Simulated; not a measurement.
Base system: MoSe$_{2}$ in the 2H-MoS2 type structure (space group P6_3/mmc, No. 194; a = 3.228 Å, c = 12.347 Å; layered, stacked along the Cartesian z axis).

One thing is altered: the layers are restacked (one layer a cell, next layer shifted by a/√3 one way, start R3m; a/√3 is a third of the long diagonal of a hexagonal layer's cell, and shifts in brackets are in units of the in-plane vectors) and relaxed.

Levels (PAW): PBEsol-D3(BJ) (420 eV, no SOC); r2SCAN (500 eV, no spin-orbit coupling); HSE06 (420 eV, without spin-orbit coupling).

At the geometry relaxed with PBEsol-D3(BJ), these levels gave the following band gaps, in shuffled order: (a) 0.54 eV, (b) 0.68 eV, (c) 1.01 eV.

Question: Match each gap to its level.

Answer: (a) PBEsol-D3(BJ); (b) r2SCAN; (c) HSE06.

Single points use the geometry relaxed with PBEsol-D3(BJ). The hybrid gap comes from the SCF mesh plus the semilocal run's edge points and a few special points and is an upper bound. Stability against distortions was not tested.
